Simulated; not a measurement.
Formation energies of neutral defects against the elements (graphite for carbon, diatomic gases, S8), in monolayer 1T SnS2 (eV), each at one geometry relaxed with PBE and evaluated with PBE, r2SCAN. Details: 48-site cell; 3×3×1 Γ-centred k-points; no spin–orbit coupling; finite-size errors of tenths of an eV. The rows are drawn at random from this host's settled ones; left out are rows whose spin state changes with the functional.

```json
[
 {"defect": "Sb on the S site", "PBE": "2.11", "r2SCAN": "2.44"},
 {"defect": "Se on the S site", "PBE": "0.10", "r2SCAN": "0.15"},
 {"defect": "S vacancy", "PBE": "1.50", "r2SCAN": "2.01"},
 {"defect": "Hf on the Sn site", "PBE": "-2.98", "r2SCAN": "-3.26"},
 {"defect": "C on the S site", "PBE": "5.18", "r2SCAN": "5.51"},
 {"defect": "S on the Sn site", "PBE": "3.00", "r2SCAN": "3.63"},
 {"defect": "O on the S site", "PBE": "-1.33", "r2SCAN": "-1.27"}
]
```

PBE less r2SCAN: over the 7 rows with both numbers, mean -0.23 eV, median -0.32 eV, mean size 0.31 eV, from -0.63 to 0.29 eV.
